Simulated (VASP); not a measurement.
**ZrN: energy against the displacement of an atom**

ZrN (rock salt, Fm-3m, 11.807 Å³/atom and stress up to 0.07 GPa in the relaxed cell, cube axes along x, y and z) under a displacement u of the N atom at (2.277, 2.277, 2.277) Å, one of 2 in the cell, and of all its periodic images, along (1, 1, 1). PBEsol in VASP (plane waves, PAW), 600 eV, 16×16×16 Γ-centred mesh, Methfessel-Paxton smearing 0.10 eV; the cell and the other atoms are held.

Here q stands for square of the displacement and y for E less E0.

| square of the displacement (Å²) | E less E0 (meV/cell) |
|---|---|
| 0.0000 | 0.0 |
| 0.0004 | 2.1 |
| 0.0016 | 8.7 |
| 0.0049 | 27.1 |
| 0.0324 | ? |

Task: Using a straight line, estimate the missing y at q = 0.0324 from the other rows, showing the fit.

Result: Means: q 0.0017250, y 9.47. About the means, the sum of products is 0.082172 and the sum of squares of q is 1.4827e-5; the slope is their ratio. Least squares gives y = -0.08 + 5542·q. Residuals (row less fit): 0.08, -0.04, -0.09, 0.02; standard error 0.09 (degrees of freedom: 2). By inversion symmetry the energy is the same for u and −u. Twice the slope is the force constant of this zone-centre displacement, 11.08 ± 0.05 eV/Å². At the withheld row, y = -0.08 + 5542 × 0.0324 = 179.48 meV/cell. The calculation gives 177.8 meV/cell, 1.68 meV/cell below the prediction (0.9 % of the range of y in the table). The row lies outside the fitted rows, so this is an extrapolation. From the scatter of the fitted rows alone, a prediction at this place has a standard error of 0.72 meV/cell, so the miss is 2.3 times that.

A polynomial of degree 2 through the 6 other runs of the series gives 177.6 there, so most of the miss is curvature that the fit leaves out. In a metal these values are sensitive to mesh and smearing; energies are taken to zero smearing, stresses follow the free energy. The runs aren't spin-polarised. For ZrN: the electron count is odd and the run is not spin-polarised, which forces a metal. Rows are the converged runs of the series near zero and its far end, less any whose ions stayed unrelaxed beside relaxed ones; series whose fitted rows scatter by over a few per cent of the range, as at a crossing or softening among them, aren't shown in this form. Most that stay on the fit to the last digits aren't either.
